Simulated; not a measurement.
Starting geometry of a relaxation of a model of amorphous In₉Ga₉Zn₉O₃₇Cu₂, as a machine-learned potential (CHGNet) left it. It is a model cell: composition and starting density were chosen by hand, and all elements were melted together.

```
CELL_PARAMETERS angstrom
      9.39918     0.00000     0.00000
      0.00000     9.39918     0.00000
      0.00000     0.00000     9.39918
ATOMIC_POSITIONS crystal
  In 0.73438 0.94830 0.24898
  In 0.12821 0.73491 0.95384
  In 0.05623 0.99604 0.34297
  In 0.11864 0.57480 0.27717
  In 0.78747 0.68536 0.99584
  In 0.47646 0.70770 0.18684
  In 0.19142 0.48103 0.62746
  In 0.87442 0.28492 0.45556
  In 0.51396 0.49329 0.46360
  Ga 0.30718 0.96520 0.74581
  Ga 0.82469 0.65544 0.36865
  Ga 0.51712 0.15116 0.43972
  Ga 0.52477 0.32942 0.13421
  Ga 0.75251 0.31185 0.90133
  Ga 0.71268 0.06470 0.66032
  Ga 0.43714 0.27021 0.77634
  Ga 0.58777 0.92141 0.93749
  Ga 0.85172 0.56813 0.69124
  Zn 0.27951 0.76855 0.49994
  Zn 0.99708 0.88259 0.65588
  Zn 0.02108 0.22557 0.74895
  Zn 0.98223 0.02346 0.99375
  Zn 0.58105 0.80306 0.57942
  Zn 0.43818 0.61974 0.81441
  Zn 0.92494 0.29818 0.14633
  Zn 0.34180 0.03354 0.10251
  Zn 0.23998 0.28919 0.29035
  O  0.70699 0.71518 0.21956
  O  0.22806 0.57381 0.83850
  O  0.93683 0.72240 0.78124
  O  0.41995 0.32965 0.96779
  O  0.78990 0.92720 0.01809
  O  0.90644 0.47909 0.33148
  O  0.22122 0.27786 0.74390
  O  0.92982 0.22035 0.93255
  O  0.52347 0.93640 0.14414
  O  0.41737 0.12227 0.62026
  O  0.25622 0.70725 0.15048
  O  0.12044 0.37749 0.14701
  O  0.44783 0.45535 0.68094
  O  0.41888 0.03255 0.89811
  O  0.55446 0.71541 0.95817
  O  0.89721 0.84354 0.38854
  O  0.50893 0.49035 0.23666
  O  0.64307 0.30204 0.46479
  O  0.98113 0.66282 0.09883
  O  0.75874 0.50335 0.85564
  O  0.90335 0.09337 0.62693
  O  0.63838 0.99779 0.47073
  O  0.42739 0.19054 0.26230
  O  0.09121 0.20972 0.41873
  O  0.86869 0.13038 0.27622
  O  0.17033 0.94382 0.54533
  O  0.72336 0.62194 0.54410
  O  0.46424 0.71885 0.42217
  O  0.10670 0.65393 0.49838
  O  0.12694 0.93617 0.83928
  O  0.64152 0.21646 0.77056
  O  0.28618 0.44507 0.42254
  O  0.71227 0.30289 0.09167
  O  0.95974 0.40877 0.63824
  O  0.66647 0.89948 0.74981
  O  0.14080 0.01709 0.13680
  O  0.38771 0.79489 0.68946
  Cu 0.23021 0.16541 0.55181
  Cu 0.22545 0.41785 0.97876
```

The numbers are results of PBE, scalar-relativistic without spin-orbit coupling (plane waves to 420 eV, PAW), not measurements. Sampling: the zone centre alone; Fermi-Dirac width 0.02 eV; no spin polarisation. The cell may change its shape at fixed volume.

Neighbours within In-In 3.12 Å, In-Ga 2.90 Å, In-Zn 2.90 Å, In-O 2.82 Å, In-Cu 3.01 Å, Ga-Ga 2.68 Å, Ga-Zn 2.68 Å, Ga-O 2.60 Å, Ga-Cu 2.79 Å, Zn-Zn 2.68 Å, Zn-O 2.58 Å, Zn-Cu 2.79 Å, O-O 1.58 Å, O-Cu 2.38 Å, Cu-Cu 2.90 Å count as bonded. Two cations that share two anions don't count as bonded, nor two that share one unless they lie closer than In-In 3.04 Å, In-Ga 2.82 Å, In-Zn 2.82 Å, In-Cu 2.93 Å, Ga-Ga 2.61 Å, Ga-Zn 2.61 Å, Ga-Cu 2.72 Å, Zn-Zn 2.61 Å, Zn-Cu 2.72 Å, Cu-Cu 2.82 Å.

### Question
What does the relaxation do?

### Answer
The energy falls by 13 meV/atom in 18 steps, and the largest force component goes from 0.48 to 0.017 eV/Å. The run converged. Stress components of up to 1.9 GPa stay. Mean coordination at one set of cut-offs (metal atoms count anions alone where O, N, F or Cl are present): In 5.78 to 5.78, Ga 4.44 to 4.44, Zn 4.22 to 4.33, O 3.70 to 3.76, Cu 3.50 to 4.00.

### Question
How do the atoms move (Å, apart from the cell's own change and a common shift)?

### Answer

```csv
atom,dx,dy,dz
Cu66,-0.23,-0.56,-0.32
O43,0.01,0.08,0.29
In4,0.14,0.00,-0.18
Ga11,0.20,0.00,0.05
Ga16,0.16,0.11,-0.07
O63,0.02,0.15,0.13
O56,-0.06,0.00,-0.18
O38,0.11,0.05,-0.14
O29,-0.09,-0.14,-0.03
Cu65,0.11,0.12,-0.03
In7,-0.11,0.03,-0.11
O64,-0.12,-0.08,0.06
Zn20,-0.12,-0.05,-0.10
In3,-0.04,0.11,0.10
O41,-0.05,-0.14,0.05
O51,0.00,0.11,0.10
O46,0.05,0.13,0.04
O47,0.05,-0.04,0.13
In2,0.00,-0.08,-0.12
O33,0.04,-0.05,-0.12
O39,0.07,0.04,-0.11
O28,0.10,0.03,0.09
Ga10,-0.11,-0.08,0.02
Zn24,-0.11,-0.04,0.07
O40,0.11,0.06,0.01
Zn23,-0.12,0.04,0.03
O37,0.01,0.12,0.01
Ga18,-0.07,-0.06,0.06
O60,-0.01,-0.09,0.06
O53,0.10,0.04,0.03
O49,-0.08,0.06,-0.01
Zn25,0.02,0.08,0.06
O57,-0.09,-0.03,0.03
Ga14,0.08,-0.03,0.06
O50,-0.06,0.01,-0.09
In8,-0.07,0.07,-0.02
Zn26,0.00,-0.09,0.05
O35,0.07,0.00,0.06
O34,-0.01,0.09,0.02
In1,0.00,0.01,0.09
O54,0.04,-0.06,-0.05
O36,0.05,-0.02,0.06
In5,0.02,0.04,0.06
In6,0.08,-0.01,-0.01
Ga12,-0.03,0.05,-0.04
O58,0.06,-0.04,0.02
O59,0.01,0.05,-0.04
O61,-0.05,-0.01,0.04
In9,0.05,0.05,0.00
O44,0.04,0.03,-0.04
Zn19,-0.05,0.01,-0.03
O31,-0.03,-0.02,-0.05
O42,0.06,-0.02,-0.01
O30,-0.05,-0.02,-0.02
Zn22,0.02,-0.02,0.04
O55,-0.05,0.01,0.00
Zn27,-0.02,-0.02,-0.04
Ga17,-0.02,-0.04,0.02
O62,-0.04,0.01,-0.01
O45,-0.02,0.04,-0.02
O32,0.01,0.00,0.04
Zn21,-0.02,-0.03,-0.02
O52,0.02,0.02,0.02
Ga13,0.01,0.01,-0.01
O48,0.01,-0.02,0.00
Ga15,0.02,0.00,0.00
```
